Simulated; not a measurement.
Response to strain in wurtzite InSb

The reference is InSb in the wurtzite structure (space group P6_3mc, No. 186; a metastable polytype known from nanowires; bulk InSb is zincblende).

```
CELL_PARAMETERS angstrom
      4.59691     0.00000     0.00000
     -2.29846     3.98104     0.00000
      0.00000     0.00000     7.56478
ATOMIC_POSITIONS crystal
  In 0.66667 0.33333 0.99967
  In 0.33333 0.66667 0.49967
  Sb 0.66667 0.33333 0.62553
  Sb 0.33333 0.66667 0.12553
```

Cartesian axes are those of the cell as printed.

Strains are applied to the cell and any free atomic positions relax.

Levels (PAW): PBEsol (420 eV, scalar-relativistic without spin-orbit coupling); HSE06 (420 eV, spin-orbit coupling left out).

Band gaps by level, all at the geometries relaxed with PBEsol:

```
case                         PBEsol    HSE06
---------------------------  ------  -------
base                           zero        –
tensor shear ε_xy = +0.71 %    zero  0.34 eV
tensor shear ε_xy = +2.68 %    zero  0.21 eV
tensor shear ε_yz = −1.30 %    zero  0.36 eV
```

Single points use the geometry relaxed with PBEsol. HSE06 was sampled on its mesh, a few special points and the semilocal edge points, so its gap is an upper bound. With Sb present, leaving out spin-orbit coupling can change the band edges. No phonon test of stability was made. All final runs are without spin polarisation. Gaps under 0.05 eV, about the width of the smearing, are given as zero. A zero or small gap of InSb can be the functional's error rather than a property of the material.
